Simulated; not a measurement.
Start of a relaxation of Y-slab on GaS (a run towards one local minimum of the spacing) (facing atoms over hollows or bridges; layers strained to one cell):

```yaml
crystal:
  lattice:
    - [3.59134, 0.00000, 0.00000]
    - [-1.79567, 3.11019, 0.00000]
    - [0.00000, 0.00000, 33.97000]
  atoms:
    - { symbol: S, position: [0.66667, 0.33333, 0.26494] }
    - { symbol: Ga, position: [0.33333, 0.66667, 0.29703] }
    - { symbol: Ga, position: [0.33333, 0.66667, 0.36944] }
    - { symbol: S, position: [0.66667, 0.33333, 0.40153] }
    - { symbol: Y, position: [0.00000, 0.00000, 0.48690] }
    - { symbol: Y, position: [0.33333, 0.66667, 0.56962] }
    - { symbol: Y, position: [0.00000, 0.00000, 0.65234] }
    - { symbol: Y, position: [0.33333, 0.66667, 0.73506] }
```

The numbers are results of PBE+D3(BJ) (plane waves to 420 eV, PAW), not measurements. Scalar-relativistic, without spin–orbit coupling. Its k-point mesh 15×15×1, Fermi–Dirac width 0.05 eV. A dipole correction is on.

Held fixed: the whole cell; x and y of atoms 7, 8 are held; free forces relaxed under 0.012 eV/Å.

Question: What does it relax into, and how much energy is released?

Answer: The energy falls by 0.405 eV, and the end has space group P3m1, which the start had and the run cannot lower; the largest move of an atom within the cell is 0.583 Å (S4).

```yaml
crystal:
  lattice:
    - [3.59134, 0.00000, 0.00000]
    - [-1.79567, 3.11019, 0.00000]
    - [0.00000, 0.00000, 33.97000]
  atoms:
    - { symbol: S, position: [0.66667, 0.33333, 0.27082] }
    - { symbol: Ga, position: [0.33333, 0.66667, 0.30295] }
    - { symbol: Ga, position: [0.33333, 0.66667, 0.37680] }
    - { symbol: S, position: [0.66667, 0.33333, 0.41870] }
    - { symbol: Y, position: [0.00000, 0.00000, 0.47861] }
    - { symbol: Y, position: [0.33333, 0.66667, 0.55982] }
    - { symbol: Y, position: [0.00000, 0.00000, 0.64388] }
    - { symbol: Y, position: [0.33333, 0.66667, 0.72528] }
```
